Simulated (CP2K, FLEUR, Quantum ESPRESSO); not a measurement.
**HoBi2BrO4 (P4/mmm, 8 atoms in the cell) computed with different codes at matched settings**

Self-consistent single point, at a second geometry (lattice scaled by 0.98). First geometry:

```
HoBi2BrO4
1.0
    3.90555     0.00000     0.00000
    0.00000     3.90555     0.00000
    0.00000     0.00000     9.33997
Ho Bi Br O
1 2 1 4
Direct
  0.00000   0.00000   0.00000
  0.50000   0.50000   0.26753
  0.50000   0.50000   0.73247
  0.00000   0.00000   0.50000
  0.00000   0.50000   0.14682
  0.00000   0.50000   0.85318
  0.50000   0.00000   0.14682
  0.50000   0.00000   0.85318
```
Moments meant for the start (each program seeds them in its own way; μB, in the order of the atoms Ho Bi Bi Br O O O O): 4.0 0.0 0.0 0.0 0.0 0.0 0.0 0.0.

Shared settings, as Quantum ESPRESSO writes them: occupations = smearing; smearing = fd; degauss = 0.0036749 Ry; nspin = 2; K_POINTS = automatic 3 3 2 0 0 0. Potentials and cutoffs stand in the table.

```csv
code,model,ΔF from the first geometry (meV/atom),pressure (GPa),largest force (eV/Å),size of the net moment (μB/atom),cutoff
FLEUR,"PBEsol, all-electron FLAPW (FLEUR), scalar-relativistic valence",-4.6,–,0.481,0.50,Kmax 4.2 1/bohr
CP2K,"PBEsol, GPW, DZVP-MOLOPT-SR-GTH basis, GTH-PBE potentials (GTH_POTENTIALS)",22.5,7.48,1.509,0.50,grid 800 Ry
Quantum ESPRESSO,"PBEsol, SSSP 1.1.2 precision (PBE) pseudopotentials",48.2,3.48,0.612,0.50,65 Ry
```

Size of the force on each atom (eV/Å): Sizes of forces hide their directions.

```
code                Ho1    Bi2    Bi3    Br4     O5     O6     O7     O8
----------------  -----  -----  -----  -----  -----  -----  -----  -----
FLEUR             0.000  0.481  0.481  0.000  0.094  0.094  0.094  0.094
CP2K              0.000  1.509  1.509  0.000  0.478  0.478  0.478  0.478
Quantum ESPRESSO  0.000  0.612  0.612  0.000  0.142  0.142  0.142  0.142
```

A dash marks a value that a program does not give, or that is left out as unsure.

On FLEUR's run: spin-orbit coupling is off. With one magnetic atom in the cell only a parallel order is possible. With U or open f shells several self-consistent states can exist. The f electrons are in the valence without U or exact exchange, which can misplace them near the Fermi level. Spin-orbit terms, which matter for f shells, are left out.

The spread over the programs that give each value: pressure within 4.00 GPa; largest force within 1.028 eV/Å; size of the net moment within 0.00 μB/atom.

Quantum ESPRESSO's ΔF does not fit its own pressures, which go from -3.92 GPa at the first geometry to 3.48 GPa here, so that the work of compression nearly cancels. Its two runs most likely ended in different states of the Ho 4f shell. Its 48.2 meV/atom is then not the energy of compression alone, and its pressure and forces here may belong to a higher state.

CP2K uses small atom-centred bases, whose incompleteness enters pressures, forces and empty levels differently from a plane-wave cutoff. FLEUR treats all electrons, but the usual bases taken here (sphere radii, linearisation, local orbitals, empty states) were not tested for convergence, so the values are no reference for the others.

The shared mesh is coarse (it stands for a supercell whose shortest vector is 11 Å), so the values are not converged in it.

The starting cell comes from a database of computed structures (which also holds hypothetical and non-ambient phases and stackings), without a prior relaxation at this level. For this run, on top of that: lattice scaled by 0.98.

Left out of this page: unnamed code (with a known weakness of the program).
